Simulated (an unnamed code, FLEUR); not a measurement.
A FLEUR input for a self-consistent single point of SrHfN2 (P4/nmm, 8 atoms in the cell) (DFT, PBEsol, all-electron FLAPW (FLEUR), scalar-relativistic valence):

Input of the input generator:

```
SrHfN2 FLAPW
&input film=f /
4.0919830000 0.0000000000 0.0000000000
0.0000000000 4.0919830000 0.0000000000
0.0000000000 0.0000000000 8.3660860000
1.8897261246
1.0 1.0 1.0

8
38 -0.0000000000 0.5000000000 0.1430100000
38 0.5000000000 -0.0000000000 0.8569900000
72 -0.0000000000 0.5000000000 0.5923800000
72 0.5000000000 0.0000000000 0.4076200000
7 -0.0000000000 0.0000000000 0.5000000000
7 0.5000000000 0.5000000000 0.5000000000
7 0.0000000000 0.5000000000 0.8342800000
7 0.5000000000 0.0000000000 0.1657200000

&comp jspins=1 /
&exco xctyp='PBEs' /
&kpt div1=6 div2=6 div3=3 gamma=t /
&end /
```

```xml
<?xml version="1.0" encoding="UTF-8" standalone="no"?>
<fleurInput fleurInputVersion="0.39">
   <comment>
      SrHfN2 FLAPW                                                                                        
   </comment>
   <calculationSetup>
      <cutoffs Kmax="4.7" Gmax="18.8" GmaxXC="18.8" numbands="0"/>
      <scfLoop itmax="60" minDistance="0.00001" maxIterBroyd="40" imix="Anderson" alpha="0.05" precondParam="0.0" spinf="2.0"/>
      <coreElectrons ctail="T" frcor="F" kcrel="0" coretail_lmax="0"/>
      <xcFunctional name="PBEs" relativisticCorrections="F"/>
      <magnetism jspins="1"/>
      <soc l_soc="F" theta="0.0" phi="0.0" spav="F"/>
      <expertModes spex="0" secvar="F"/>
      <geometryOptimization l_f="T" forcealpha="1.0" forcemix="BFGS" epsdisp="0.00001" epsforce="0.00001"/>
      <ldaU l_linMix="F" mixParam="0.05" spinf="1.0"/>
   </calculationSetup>
   <cell>
      <bzIntegration valenceElectrons="92.0" mode="hist" fermiSmearingEnergy="0.0001">
         <kPointListSelection listName="default-1"/>
         <!-- k-points included here -->
         <xi:include xmlns:xi="http://www.w3.org/2001/XInclude" href="kpts.xml"> </xi:include>
      </bzIntegration>
      <!-- symmetry operations included here -->
      <xi:include xmlns:xi="http://www.w3.org/2001/XInclude" href="sym.xml"> </xi:include>
      <bulkLattice scale="1.0">
         <bravaisMatrix>
            <row-1>    7.7327271765190808     0.0000000000000000     0.0000000000000000</row-1>
            <row-2>    0.0000000000000000     7.7327271765190808     0.0000000000000000</row-2>
            <row-3>    0.0000000000000000     0.0000000000000000    15.8096112748503135</row-3>
         </bravaisMatrix>
      </bulkLattice>
   </cell>
   <atomSpecies>
      <species name="Strontium (Sr)" element="Sr" atomicNumber="38">
         <mtSphere radius="2.63" gridPoints="925" logIncrement="0.014"/>
         <atomicCutoffs lmax="10" lnonsphr="8"/>
         <electronConfig flipSpins="F">
            <coreConfig>(1s1/2) (2s1/2) (2p1/2) (2p3/2) (3s1/2) (3p1/2) (3p3/2) (3d3/2) (3d5/2)</coreConfig>
            <valenceConfig>(4s1/2) (4p1/2) (4p3/2) (5s1/2)</valenceConfig>
         </electronConfig>
         <energyParameters s="5" p="5" d="4" f="4"/>
         <lo type="SCLO" l="0" n="4" eDeriv="0"/>
         <lo type="SCLO" l="1" n="4" eDeriv="0"/>
      </species>
      <species name="Hafnium (Hf)" element="Hf" atomicNumber="72">
         <mtSphere radius="2.23" gridPoints="787" logIncrement="0.017"/>
         <atomicCutoffs lmax="8" lnonsphr="6"/>
         <electronConfig flipSpins="F">
            <coreConfig>(1s1/2) (2s1/2) (2p1/2) (2p3/2) (3s1/2) (3p1/2) (3p3/2) (4s1/2) (3d3/2) (3d5/2) (4p1/2) (4p3/2) (4d3/2) (4d5/2)</coreConfig>
            <valenceConfig>(5s1/2) (5p1/2) (5p3/2) (6s1/2) (4f5/2) (4f7/2) (5d3/2) (5d5/2)</valenceConfig>
            <stateOccupation state="(5d3/2)" spinUp="0.4" spinDown="0.4"/>
            <stateOccupation state="(5d5/2)" spinUp="0.6" spinDown="0.6"/>
         </electronConfig>
         <energyParameters s="6" p="6" d="5" f="5"/>
         <lo type="SCLO" l="0" n="5" eDeriv="0"/>
         <lo type="SCLO" l="1" n="5" eDeriv="0"/>
         <lo type="SCLO" l="3" n="4" eDeriv="0"/>
      </species>
      <species name="Nitrogen (N)" element="N" atomicNumber="7">
         <mtSphere radius="1.26" gridPoints="447" logIncrement="0.023"/>
         <atomicCutoffs lmax="6" lnonsphr="4"/>
         <electronConfig flipSpins="F">
            <coreConfig>(1s1/2)</coreConfig>
            <valenceConfig>(2s1/2) (2p1/2) (2p3/2)</valenceConfig>
            <stateOccupation state="(2p1/2)" spinUp="0.5" spinDown="0.5"/>
            <stateOccupation state="(2p3/2)" spinUp="1.0" spinDown="1.0"/>
         </electronConfig>
         <energyParameters s="2" p="2" d="3" f="4"/>
      </species>
   </atomSpecies>
   <atomGroups>
      <atomGroup species="Strontium (Sr)">
         <relPos label="                   1">-1.000/4.000 1.000/4.000 .1430100000</relPos>
         <relPos label="                   2">1.000/4.000 -1.000/4.000 -.1430100000</relPos>
         <force calculate="T" relaxXYZ="TTT"/>
      </atomGroup>
      <atomGroup species="Hafnium (Hf)">
         <relPos label="                   3">-1.000/4.000 1.000/4.000 -.4076200000</relPos>
         <relPos label="                   4">1.000/4.000 -1.000/4.000 .4076200000</relPos>
         <force calculate="T" relaxXYZ="TTT"/>
      </atomGroup>
      <atomGroup species="Nitrogen (N)">
         <relPos label="                   5">-1.000/4.000 -1.000/4.000 1.000/2.000</relPos>
         <relPos label="                   6">1.000/4.000 1.000/4.000 1.000/2.000</relPos>
         <force calculate="T" relaxXYZ="TTT"/>
      </atomGroup>
      <atomGroup species="Nitrogen (N)">
         <relPos label="                   7">-1.000/4.000 1.000/4.000 -.1657200000</relPos>
         <relPos label="                   8">1.000/4.000 -1.000/4.000 .1657200000</relPos>
         <force calculate="T" relaxXYZ="TTT"/>
      </atomGroup>
   </atomGroups>
   <output dos="F" band="F" slice="F">
      <checks vchk="F" cdinf="F"/>
      <bandDOS minEnergy="-.5*Htr" maxEnergy="0.5*Htr" sigma="0.015" storeEVData="T"/>
      <vacuumDOS vacdos="F" integ="F" star="F" nstars="0" locx1="0.0" locy1="0.0" locx2="0.0" locy2="0.0" nstm="0" tworkf="0.0"/>
      <unfoldingBand unfoldBand="F" supercellX="1" supercellY="1" supercellZ="1"/>
      <plotting iplot="0" polar="F">
         <plot TwoD="T" vec1="  1.0  0.0  0.0" vec2="  0.0  1.0  0.0" vec3="  0.0  0.0  1.0" zero="  0.0  0.0  0.0" file="plot"/>
      </plotting>
      <chargeDensitySlicing numkpt="0" minEigenval="0.0" maxEigenval="0.0" nnne="0" pallst="F"/>
      <specialOutput eonly="F"/>
      <magneticCircularDichroism mcd="F" energyLo="-10.0" energyUp="0.0"/>
   </output>
  <!-- We include the file relax.xml here to enable relaxations (see documentation) -->
  <xi:include xmlns:xi="http://www.w3.org/2001/XInclude" href="relax.xml"> <xi:fallback/> </xi:include>
</fleurInput>
```

Q: Write the same calculation as an input for the unnamed code.

A: This is the input that was run; spellings and numerical settings could be chosen otherwise.

Unnamed-code input:
```yaml
crystal:
  lattice:
    - [4.091983, 0.000000, 0.000000]
    - [0.000000, 4.091983, 0.000000]
    - [0.000000, 0.000000, 8.366086]
  atoms:
    - { symbol: Sr, position: [0.000000, 0.500000, 0.143010] }
    - { symbol: Sr, position: [0.500000, 0.000000, 0.856990] }
    - { symbol: Hf, position: [0.000000, 0.500000, 0.592380] }
    - { symbol: Hf, position: [0.500000, 0.000000, 0.407620] }
    - { symbol: N, position: [0.000000, 0.000000, 0.500000] }
    - { symbol: N, position: [0.500000, 0.500000, 0.500000] }
    - { symbol: N, position: [0.000000, 0.500000, 0.834280] }
    - { symbol: N, position: [0.500000, 0.000000, 0.165720] }
basis:
  ecutwfc: 420.0 eV
kpoints:
  mp_grid: { grid: [6, 6, 3] }
hamiltonian:
  xc: pbesol
  pseudopotentials: { paw: { folder: ./paw }, kind: paw }
scf:
  occupations: { method: fixed }
output:
  forces: true
  eigenvalues: true
  stress: true
```

Basis settings and potentials, where a program has them, do not carry over. This input uses DFT, PBEsol, plane waves, PAW files made with PBE.

The starting cell comes from a database of computed structures (which also holds hypothetical and non-ambient phases and stackings), without a prior relaxation at this level. Its lattice was rescaled by a random factor within 2.5 % of one.
